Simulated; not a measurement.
The reference is a 9-atom supercell of SnS₂ in the CdI2 type structure (space group P-3m1, No. 164; a = 3.6695 Å, c = 5.8076 Å; layered, stacked along the Cartesian z axis) at its relaxed geometry.

Calculations: PBE-D3(BJ)/PAW, no spin-orbit coupling, earlier PAW set.

Base values:

```
Item       Result
--------  -------
Pressure  0.0 GPa
```

Modification: a neutral Pb on a S site, atoms relaxed at fixed cell, starting from a slightly rattled geometry.

What does the calculation give for the shift of the substituted atom off its lattice site after the change?

The shift of the substituted atom off its lattice site amounts to 0.95 Å.

What happens to the largest displacement of a host atom from its site in the perfect cell?

The largest displacement of a host atom from its site in the perfect cell is 0.46 Å.

What happens to the pressure?

The pressure goes from zero to 5.0 GPa.

The cell is small, so the values are those of an ordered compound at a high defect concentration; dilute-limit values will differ. A case with no gap was solved on a k-mesh chosen for an insulator, which is coarse for it. The defect cell was run spin-polarised; its starting moments died away, and it ends non-magnetic.
